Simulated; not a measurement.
**(BaTiO3)3/(SrHfO3)2 cubic perovskite (001) superlattice on BaTiO3 (BaTiO3 and SrHfO3 held in this type, which need not be the stable form; untilted, as the cell's symmetry holds it, where a distortion can lie lower)**

A (001) superlattice of 3 unit cells of BaTiO3 and 2 of SrHfO3 (both in the cubic perovskite type), in-plane lattice that of BaTiO3; the cell holds Ba3O15Ti3Sr2Hf2. The atoms and the period were relaxed with the in-plane lattice fixed, and the cell ended polar along the normal (space group P4mm): in every layer the cations sit shifted towards +z against the oxygens. The period and gap below are those of this polar, untilted state.

Level of theory: PBE (plane waves to 420 eV, PAW). Scalar-relativistic, without spin–orbit coupling; the runs are not spin-polarised; PBE gaps are too small against experiment. Its k-point mesh 6×6×1, Fermi–Dirac width 0.01 eV.

| Quantity | Result |
|---|---|
| period | 20.97 Å |
| in-plane lattice vector | 4.019 Å |
| strain of bulk SrHfO3 held on this lattice, in plane and along the normal | -3.16 %, then +1.52 % |
| PBE gap of the superlattice over the mesh and listed points off it | 1.76 eV |

```yaml
crystal:
  lattice:
    - [4.01929, 0.00000, 0.00000]
    - [0.00000, 4.01929, 0.00000]
    - [0.00000, 0.00000, 20.96675]
  atoms:
    - { symbol: Ba, position: [0.00000, 0.00000, 0.00875] }
    - { symbol: O, position: [0.50000, 0.50000, 0.99768] }
    - { symbol: Ti, position: [0.50000, 0.50000, 0.10612] }
    - { symbol: O, position: [0.50000, 0.00000, 0.09865] }
    - { symbol: O, position: [0.00000, 0.50000, 0.09865] }
    - { symbol: Ba, position: [0.00000, 0.00000, 0.20275] }
    - { symbol: O, position: [0.50000, 0.50000, 0.19348] }
    - { symbol: Ti, position: [0.50000, 0.50000, 0.30427] }
    - { symbol: O, position: [0.50000, 0.00000, 0.29596] }
    - { symbol: O, position: [0.00000, 0.50000, 0.29596] }
    - { symbol: Ba, position: [0.00000, 0.00000, 0.39998] }
    - { symbol: O, position: [0.50000, 0.50000, 0.39108] }
    - { symbol: Ti, position: [0.50000, 0.50000, 0.50135] }
    - { symbol: O, position: [0.50000, 0.00000, 0.49395] }
    - { symbol: O, position: [0.00000, 0.50000, 0.49395] }
    - { symbol: Sr, position: [0.00000, 0.00000, 0.59479] }
    - { symbol: O, position: [0.50000, 0.50000, 0.58684] }
    - { symbol: Hf, position: [0.50000, 0.50000, 0.69603] }
    - { symbol: O, position: [0.50000, 0.00000, 0.68216] }
    - { symbol: O, position: [0.00000, 0.50000, 0.68216] }
    - { symbol: Sr, position: [0.00000, 0.00000, 0.80444] }
    - { symbol: O, position: [0.50000, 0.50000, 0.79165] }
    - { symbol: Hf, position: [0.50000, 0.50000, 0.90071] }
    - { symbol: O, position: [0.50000, 0.00000, 0.88760] }
    - { symbol: O, position: [0.00000, 0.50000, 0.88760] }
```
